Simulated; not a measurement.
Start of a relaxation of (GaAs)7/(InAs)7 zinc blende (110) superlattice on InP:

```xyz
28
Lattice="4.2148 0.0000 0.0000 0.0000 5.9557 0.0000 0.0000 0.0000 29.5874" Properties=species:S:1:pos:R:3 pbc="T T T"
Ga     0.0000     0.0000     0.0000
As     2.1074     1.4889     0.0000
Ga     2.1074     2.9779     1.9812
As     0.0000     4.4668     1.9812
Ga     0.0000     0.0000     3.9623
As     2.1074     1.4889     3.9623
Ga     2.1074     2.9779     5.9434
As     0.0000     4.4668     5.9434
Ga     0.0000     0.0000     7.9246
As     2.1074     1.4889     7.9246
Ga     2.1074     2.9779     9.9057
As     0.0000     4.4668     9.9057
Ga     0.0000     0.0000    11.8869
As     2.1074     1.4889    11.8869
In     2.1074     2.9779    14.0003
As     0.0000     4.4668    14.0003
In     0.0000     0.0000    16.2459
As     2.1074     1.4889    16.2459
In     2.1074     2.9779    18.4915
As     0.0000     4.4668    18.4915
In     0.0000     0.0000    20.7371
As     2.1074     1.4889    20.7371
In     2.1074     2.9779    22.9828
As     0.0000     4.4668    22.9828
In     0.0000     0.0000    25.2284
As     2.1074     1.4889    25.2284
In     2.1074     2.9779    27.4740
As     0.0000     4.4668    27.4740
```

All values below come from PBE (plane waves to 420 eV, PAW). Scalar-relativistic, without spin–orbit coupling. Its k-point mesh 7×5×1, Fermi–Dirac width 0.01 eV.

Held fixed: cell quantities a, b, angles; free forces relaxed under 0.02 eV/Å.

What does it relax into, and how much energy is released?

The energy falls by 0.349 eV, and the end has space group Pmm2, which the start had and the run cannot lower.

```xyz
28
Lattice="4.2148 0.0000 0.0000 0.0000 5.9557 0.0000 0.0000 0.0000 29.7105" Properties=species:S:1:pos:R:3 pbc="T T T"
Ga     0.0000    -0.0243    -0.0054
As     2.1074     1.3827     0.0131
Ga     2.1074     2.9290     1.9784
As     0.0000     4.3742     1.9638
Ga     0.0000    -0.0517     3.9652
As     2.1074     1.4036     3.9712
Ga     2.1074     2.9253     5.9682
As     0.0000     4.3817     5.9682
Ga     0.0000    -0.0517     7.9712
As     2.1074     1.4036     7.9652
Ga     2.1074     2.9290     9.9580
As     0.0000     4.3742     9.9725
Ga     0.0000    -0.0243    11.9417
As     2.1074     1.3827    11.9233
In     2.1074     2.9860    14.0576
As     0.0000     4.5783    14.0364
In     0.0000     0.0287    16.3020
As     2.1074     1.6001    16.3298
In     2.1074     3.0125    18.5758
As     0.0000     4.5789    18.5663
In     0.0000     0.0344    20.8234
As     2.1074     1.5983    20.8234
In     2.1074     3.0125    23.0709
As     0.0000     4.5789    23.0805
In     0.0000     0.0287    25.3448
As     2.1074     1.6001    25.3169
In     2.1074     2.9860    27.5891
As     0.0000     4.5783    27.6104
```
